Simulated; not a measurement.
End structure of a 2x2 cell of the 1x1 (110) surface of RhAl (cut with top plane Al + Rh), relaxed from a rattled start:

```yaml
crystal:
  lattice:
    - [6.00303, 0.00000, 0.00000]
    - [0.00000, 8.48956, 0.00000]
    - [0.00000, 0.00000, 25.50000]
  atoms:
    - { symbol: Al, position: [0.00000, 0.25000, 0.37317] }
    - { symbol: Al, position: [0.00000, 0.75000, 0.37317] }
    - { symbol: Al, position: [0.50000, 0.25000, 0.37317] }
    - { symbol: Al, position: [0.50000, 0.75000, 0.37317] }
    - { symbol: Rh, position: [0.25000, 0.00000, 0.37836] }
    - { symbol: Rh, position: [0.25000, 0.50000, 0.37836] }
    - { symbol: Rh, position: [0.75000, 0.00000, 0.37836] }
    - { symbol: Rh, position: [0.75000, 0.50000, 0.37836] }
    - { symbol: Al, position: [0.00000, 0.00000, 0.45753] }
    - { symbol: Al, position: [0.00000, 0.50000, 0.45753] }
    - { symbol: Al, position: [0.50000, 0.00000, 0.45753] }
    - { symbol: Al, position: [0.50000, 0.50000, 0.45753] }
    - { symbol: Rh, position: [0.25000, 0.25000, 0.45982] }
    - { symbol: Rh, position: [0.25000, 0.75000, 0.45982] }
    - { symbol: Rh, position: [0.75000, 0.25000, 0.45982] }
    - { symbol: Rh, position: [0.75000, 0.75000, 0.45982] }
    - { symbol: Al, position: [0.00015, 0.24981, 0.54245] }
    - { symbol: Al, position: [0.99997, 0.74980, 0.54245] }
    - { symbol: Al, position: [0.50005, 0.24976, 0.54246] }
    - { symbol: Al, position: [0.50009, 0.74982, 0.54245] }
    - { symbol: Rh, position: [0.25003, 0.99985, 0.54016] }
    - { symbol: Rh, position: [0.25000, 0.49987, 0.54014] }
    - { symbol: Rh, position: [0.75004, 0.99988, 0.54015] }
    - { symbol: Rh, position: [0.74997, 0.49985, 0.54014] }
    - { symbol: Al, position: [0.00010, 0.99982, 0.62670] }
    - { symbol: Al, position: [0.00012, 0.49981, 0.62666] }
    - { symbol: Al, position: [0.50012, 0.99980, 0.62671] }
    - { symbol: Al, position: [0.50009, 0.49978, 0.62668] }
    - { symbol: Rh, position: [0.25026, 0.24983, 0.62169] }
    - { symbol: Rh, position: [0.25008, 0.74982, 0.62167] }
    - { symbol: Rh, position: [0.75027, 0.24981, 0.62168] }
    - { symbol: Rh, position: [0.75007, 0.74981, 0.62168] }
```

Slab: 32 atoms, 6.5 Å thick at the start (thin: gaps and levels are the slab's own); k 5x4x1, smearing 0.1 eV, dipole-corrected; 16 atoms held, the rest relaxed; no symmetry held; no spin, no spin-orbit, no U.

Problem. What work function of the top face does PBE give?

Solution. 4.82 eV
